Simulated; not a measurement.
Data:

```
PbTe
1.0
   -0.15338     3.17513     3.17513
    3.17513    -0.15338     3.17513
    3.17513     3.17513    -0.15338
Te Pb
1 1
Direct
  0.00000   0.00000   0.00000
  0.50000   0.50000   0.50000
```

The numbers are results of r2SCAN with spin-orbit coupling, rigid bands (plane waves, PAW), not measurements. Condition of this run: uniaxial stress along [111] of 2 GPa (compression positive) (the target of the relaxation). Geometry: cell and atoms relaxed with r2SCAN, then loaded as said.

Q: Is this a good metal at this level?

A: No. No gap is resolved, and few carriers conduct, as in a semimetal or a zero-gap semiconductor. N(E_F) = 0.031 states/eV a cell at 300 K and the Drude plasma energy along each Cartesian axis is 0.62 eV, several times under that of a simple or noble metal.
